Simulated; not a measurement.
Starting geometry of a relaxation of a model of amorphous silicon nitride (Si36N48), as a machine-learned potential (CHGNet) left it. It is a model cell: composition and starting density were chosen by hand, and all elements were melted together.

```xyz
84
Lattice="9.8748 0.0000 0.0000 0.0000 9.8748 0.0000 0.0000 0.0000 9.8748" Properties=species:S:1:pos:R:3 pbc="T T T"
Si     9.1870     7.8411     0.9530
Si     6.8696     0.9176     6.6367
Si     0.9774     4.8491     8.4743
Si     0.1550     4.4565     4.4349
Si     8.1898     4.9653     9.2014
Si     6.1759     1.8076     2.2816
Si     1.2284     9.7676     6.7457
Si     3.4619     0.6608     2.7653
Si     2.7237     3.8711     3.8176
Si     2.0209     8.0645     2.1643
Si     5.0805     4.4729     3.0409
Si     6.5741     6.6298     1.1766
Si     4.2767     1.3576     9.6836
Si     5.2239     5.7613     8.5883
Si     4.4903     8.6861     7.2315
Si     0.4869     7.3689     4.8570
Si     7.0297     2.0591     9.1564
Si     5.0430     3.1253     7.2082
Si     1.8366     2.8060     6.4401
Si     7.0475     3.5699     4.8756
Si     0.2009     7.1317     7.8768
Si     5.0742     5.6932     5.5881
Si     0.5696     5.2914     1.6316
Si     9.0585     9.7195     9.0368
Si     5.7980     8.7746     2.8641
Si     7.8473     9.6609     3.9963
Si     3.1655     3.8924     0.6145
Si     3.4147     8.2011     4.8065
Si     4.4594     8.3502     0.0444
Si     9.3628     1.5554     4.9239
Si     7.4816     6.4036     3.6450
Si     1.2789     1.9550     9.1938
Si     0.3089     0.6500     1.9144
Si     8.7540     2.9861     0.6818
Si     3.8843     1.0448     5.6656
Si     2.7104     6.2836     9.6674
N      3.0756     7.6011     0.8342
N      9.3190     5.5424     8.0120
N      2.8609     2.3259     9.7794
N      1.9672     7.6292     3.9886
N      3.3395     1.7433     4.1142
N      6.0694     5.7601     2.5295
N      9.2800     6.1089     4.4489
N      0.4049     8.1663     6.4205
N      6.4322     2.6095     6.2532
N      8.9785     4.6728     0.9419
N      1.6083     4.0376     5.3002
N      9.1737     9.5636     0.9221
N      7.6203     0.6458     8.2955
N      9.3803     0.6027     3.4523
N      4.0056     5.1271     9.6107
N      7.2928     2.1064     1.0118
N      4.7541     7.4216     8.4599
N      1.7900     6.4248     8.1990
N      9.1526     7.9778     9.0218
N      5.3956     2.3710     8.7672
N      8.8013     3.2290     4.7449
N      5.7387     8.1822     1.1929
N      1.9337     9.8458     2.1149
N      4.4369     7.3274     5.8431
N      1.1089     4.4206     2.9897
N      6.7208     5.8215     9.4816
N      8.1116     0.4996     5.5501
N      1.6701     4.8664     0.3287
N      4.1039     4.8532     4.4228
N      4.1525     8.9923     3.4362
N      6.7583     5.3336     4.9967
N      0.7101     7.0618     1.6196
N      3.5268     2.4029     6.6885
N      0.7668     0.4350     8.3953
N      4.1463     9.7033     8.9299
N      6.5781     0.4010     3.0814
N      4.6507     1.2091     1.5481
N      0.3349     2.0728     0.8303
N      8.0593     6.9840     1.8703
N      5.3257     0.1374     6.3389
N      6.1821     3.1397     3.3918
N      7.0584     8.0878     3.9582
N      0.9247     1.3764     5.8790
N      1.1533     3.2380     7.9770
N      8.1651     3.2922     8.8875
N      2.9100     9.4023     6.1837
N      3.6489     3.9148     2.2309
N      5.0957     4.8659     7.1400
```

Level of theory: PBE, scalar-relativistic without spin-orbit coupling (plane waves to 420 eV, PAW). Sampling: the zone centre alone; Fermi-Dirac width 0.02 eV; no spin polarisation. The cell may change its shape at fixed volume.

Neighbours within Si-Si 2.60 Å, Si-N 2.14 Å, N-N 1.70 Å count as bonded. Two cations that share two anions don't count as bonded, nor two that share one unless they lie closer than Si-Si 2.38 Å.

What does the relaxation do?

The energy falls by 10 meV/atom in 9 steps, and the largest force component goes from 0.78 to 0.013 eV/Å. The run converged. Stress components of up to 1.4 GPa stay. Mean coordination at one set of cut-offs (metal atoms count anions alone where O, N, F or Cl are present): Si 4.03 to 4.03, N 3.02 to 3.02.

Which 12 atoms move most, and how (Å, apart from the cell's own change and a common shift)?


```tsv
atom	dx	dy	dz
Si9	-0.07	0.36	-0.05
N41	0.17	-0.23	0.02
N66	-0.03	-0.18	-0.12
N53	-0.14	-0.05	0.05
Si36	0.06	0.03	-0.12
N61	-0.03	0.13	-0.01
N72	-0.07	-0.01	0.09
N76	0.04	-0.01	0.10
Si23	-0.02	0.07	-0.07
N54	-0.05	0.01	-0.09
N82	0.05	-0.06	0.05
Si8	0.03	-0.09	0.00
```
